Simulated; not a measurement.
## How far to go with the plane-wave cutoff: Ni3Al (P4mm, 4 atoms in the cell)

```xyz
4
Lattice="3.5878 0.0000 0.0000 0.0000 3.5878 0.0000 0.0000 0.0000 3.5878" Properties=species:S:1:pos:R:3 pbc="T T T"
Al     0.0000     0.0000     0.0500
Ni     0.0000     1.7939     1.7939
Ni     1.7939     0.0000     1.7939
Ni     1.7939     1.7939     0.0000
```
Moments meant for the start (each program seeds them in its own way; μB, in the order of the atoms Al Ni Ni Ni): 0.0 0.5 0.5 0.5.

Method: PBE (plane waves, PAW).

Base settings: basis.ecutwfc = 30.9 Ry; kpoints.mp_grid.grid = 7 7 7; hamiltonian.xc = pbe; hamiltonian.pseudopotentials = {kind: paw} (the program's default PAW files); magnetization.spin_polarized = true; scf.occupations.method = gaussian; scf.occupations.width = 0.0073 Ry.

The second cell is the first with its lattice scaled by 0.98.

The mesh stays at the base's, so the ladder's end is converged at best in this setting alone.

The first pressure column holds the program's estimate of the finite-basis (Pulay) stress, which hides part of the cutoff error; the other is without it.

Only quantities that move along the ladder and can be compared are tabulated.

The count of work is k-points × plane waves × bands × iterations; it is no time. Core times come from one kind of shared machine, to one figure; runs under 30 s give none.

The starting cell has typed, rounded lattice constants, without a prior relaxation at this level. Its lattice was rescaled by up to half a per cent. One atom was moved a little off its site on purpose. The magnetic order is the one reached from the typed start; others were not searched systematically.

Steps (basis.ecutwfc): 10.7 Ry; 12.5 Ry; 14 Ry; 15.4 Ry; 16.9 Ry; 18.4 Ry; 21.7 Ry; 24.6 Ry; 27.9 Ry; 30.9 Ry; 33.8 Ry; 37.1 Ry; 41.5 Ry; 46.3 Ry; 54 Ry; 61.7 Ry; 74.2 Ry.

### Question
What is the coarsest basis.ecutwfc that holds the free energy within 5 meV/atom of the last step, with all finer ones?

### Answer
27.9 Ry, at 0.19 of the last step's count of work; the step before is off by 37 meV/atom.

### Question
What is the coarsest basis.ecutwfc that holds the forces within 0.02 eV/Å of the last step, with all finer ones?

### Answer
21.7 Ry, at 0.12 of the last step's count of work; the step before is off by 0.10 eV/Å.

### Question
What is the coarsest basis.ecutwfc that holds the pressure within 0.1 GPa of the last step, with all finer ones?

### Answer
27.9 Ry, at 0.19 of the last step's count of work; the step before is off by 0.20 GPa.

```csv
basis.ecutwfc,free energy less the last step's (meV/atom),energy of the compressed cell less the first (meV/atom),pressure (GPa),pressure without the Pulay estimate (GPa),largest difference of a force vector from the last step's (eV/Å),count of work / last,core time / last (rough)
10.7 Ry,78696.41,-392.53,-34.87,-3879.80,0.974,0.046,–
12.5 Ry,32164.96,498.19,-16.33,-1819.57,0.406,0.064,–
14 Ry,15763.28,-80.07,-40.92,-985.81,0.187,0.066,–
15.4 Ry,8257.05,46.97,-17.86,-566.16,0.068,0.084,–
16.9 Ry,4091.08,-80.57,0.04,-311.85,0.139,0.087,–
18.4 Ry,1886.72,74.10,4.67,-163.52,0.101,0.11,–
21.7 Ry,269.80,30.15,-0.16,-35.04,0.004,0.12,–
24.6 Ry,36.55,12.95,-2.82,-9.05,0.009,0.16,–
27.9 Ry,3.62,10.84,-2.99,-3.43,0.001,0.19,–
30.9 Ry,1.97,10.74,-3.00,-3.05,0.000,0.21,–
33.8 Ry,1.32,10.71,-3.01,-3.08,0.000,0.26,–
37.1 Ry,0.71,10.69,-3.01,-3.05,0.000,0.31,–
41.5 Ry,0.48,10.67,-3.01,-3.02,0.000,0.38,0.5
46.3 Ry,0.34,10.65,-3.02,-3.03,0.000,0.48,0.7
54 Ry,0.12,10.64,-3.02,-3.03,0.000,0.58,0.6
61.7 Ry,0.07,10.64,-3.02,-3.03,0.000,0.74,0.8
74.2 Ry,0.00,10.63,-3.02,-3.02,0.000,1.0,1
```

The energy difference between the two cells stays within 1 meV/atom of the last step's from 27.9 Ry on, the total only from 37.1 Ry on: much of the error is common to both cells and cancels.

At the lowest cutoff the pressure without the Pulay estimate lies 3880 GPa under the last step's, the usual sign of Pulay stress in an incomplete plane-wave basis.

Keys are those of the program.
